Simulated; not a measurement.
Some atoms of an NVE trajectory of MoSe2 (2H layers), cell Mo32Se64, begun in the crystal structure [in the run: it stayed crystalline; mean temperature 1208 K (target 1290 K); density 6.76 g/cm³, volume +3 % from the start crystal's; under uneven stress (diagonal components 0.9 GPa apart)]; time step 3.0 fs, velocity Verlet. All values below come from PBE + D3(BJ), large-core Se (plane waves, PAW). On the run's last frame a denser k-mesh moved the forces by 0.041 eV/Å rms, the static pressure by -0.31 GPa and the free energy by -15 meV/atom, which is about how far such values are converged.

```
atom  mass (u)                 x y z (Å)                      v (Å/fs)                F (eV/Å)
----  --------  ------------------------  ----------------------------  ----------------------
Mo11    95.950  -0.06524 3.88814 9.78710  0.003041 -0.002716 -0.000394   -0.0967 1.6379 1.3780
Se14    78.971  0.01005 7.61966 11.62313  -0.007874 -0.004804 0.009051  -0.9403 1.4635 -1.2611
Se49    78.971   8.44050 0.97704 4.98854   -0.007041 0.002022 0.000168  -2.2157 -1.7652 0.9132
Mo58    95.950   6.58321 1.64717 3.32085  0.004532 -0.002807 -0.002141   -0.7228 1.8059 0.4439
```

**Question.** Give their positions one step later.

**Answer.** x' = x + vΔt + FΔt²/(2m), with 1 eV/(Å·u) = 0.0096485 Å/fs².
| atom | x' y' z' (Å) |
|---|---|
| Mo11 | -0.05616 3.88073 9.78654 |
| Se14 | -0.01409 7.60605 11.64959 |
| Se49 | 8.41816 0.98214 4.98954 |
| Mo58 | 6.59647 1.63957 3.31463 |
